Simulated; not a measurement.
Consider Re in the hcp (Mg type) structure (space group P6_3/mmc, No. 194; a = 2.7764 Å, c = 4.4809 Å; relaxed with 0.1 eV smearing). Axes: x lies along a and z along c of the hexagonal cell.

Method: DFT with PBE, PAW potentials and a 420 eV plane-wave cutoff, without spin-orbit coupling.

Perturbation: tensor shear ε_xz = +1.14 % (engineering shear γ = 0.0228); the atoms relax in the strained cell.

Question: What does the calculation give for the stress after the change?

Answer: The stress (xx, yy, zz, yz, xz, xy; compression positive) comes out as (0.1, 0.1, 0.2, 0.0, -3.7, 0.0) GPa.

Question: What does the calculation give for the energy relative to the base after the change?

Answer: The energy increases by 3.9 meV/atom.

No phonon test of stability was made. All final runs are without spin polarisation.
